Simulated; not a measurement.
Consider MoSe$_{2}$ in the 2H-MoS2 type structure (space group P6_3/mmc, No. 194; a = 3.228 Å, c = 12.346 Å; layered, stacked along the Cartesian z axis).

One thing is altered: Te takes the place of Se on all its sites, then cell and atoms are relaxed.

Levels (PAW, earlier PAW set): PBEsol-D3(BJ) (420 eV, scalar-relativistic without spin-orbit coupling); PBEsol+SOC (420 eV, spin-orbit coupling included).

The geometry is relaxed with PBEsol-D3(BJ).

| Property | Value |
|---|---|
| PBEsol-D3(BJ) lowest conduction level above the VBM at special points | K 0.54 eV; H 0.94 eV; M 1.20 eV; L 1.23 eV |
| PBEsol-D3(BJ) width of the top valence band | 1.19 eV |
| PBEsol-D3(BJ) gap character | indirect, K–Γ (81 % along) → K–Γ (44 % along) |

Q: Predict the lowest conduction level above the VBM at special points, width of the top valence band and gap character from PBEsol+SOC.

A: The lowest conduction level above the VBM at special points becomes K 0.58 eV; H 0.97 eV; M 1.24 eV; L 1.27 eV (PBEsol-D3(BJ): K 0.54 eV; H 0.94 eV; M 1.20 eV; L 1.23 eV); the width of the top valence band decreases by 0.13 eV to 1.06 eV; the gap character is still indirect, K–Γ (81 % along) → K–Γ (44 % along).

Single points use the geometry relaxed with PBEsol-D3(BJ). Differences between runs with and without spin-orbit coupling are approximate. Spin-orbit coupling, missing from the scalar runs, can matter with Te. Stability against distortions was not tested.
